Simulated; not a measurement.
By hand: formation energy of WC2 (P6₃/mmc) from the elements

We look at the formation energy of WC2 (P6₃/mmc) from the elements. Reaction: 2 C (graphite) + W (bcc) → WC2 (P6₃/mmc). The sign is products less reactants. The value is per atom of the solid.

WC2 (P6₃/mmc), 6 atoms in the cell; this is a structure built by hand that this text hasn't matched to a measured one; spin state with PBE: run without spin. Conventional cell: a = 3.255 Å, b = 3.255 Å, c = 9.078 Å, α = 90.00°, β = 90.00°, γ = 120.00°.

Setting: static, neutral cells (PAW) whose structures rest at the PBE+D3(BJ) level. The program runs with its PAW set soft_1. Other levels take these structures. The lattices are those relaxed with PBE+D3(BJ), so at other levels the solids can be strained, which adds to the spread. Spin-orbit coupling is left out.

Total energies of the cells in eV, at zero smearing width. They compare only within one column; the weights balance every element.

```csv
cell,atoms,weight,PBE+D3(BJ),RPBE
WC2 (P6₃/mmc),6,+1,-21769.12713,-21798.71233
C (graphite),4,−1,-1004.33948,-1008.87321
W (bcc),1,−2,-10386.61227,-10398.67420
```

PBE+D3(BJ): (-21769.12713) − (-1004.33948) − 2 × (-10386.61227) = 8.437 eV; dividing by 6 atoms gives 1.41 eV/atom.

RPBE: (-21798.71233) − (-1008.87321) − 2 × (-10398.67420) = 7.509 eV; dividing by 6 atoms gives 1.25 eV/atom.

What follows from the PBE+D3(BJ) value: A formula unit of WC2 has 3 atoms, so it forms with 1.4061 × 3 = 4.218 eV, or 407.0 kJ/mol at 96.485 kJ/mol per eV.
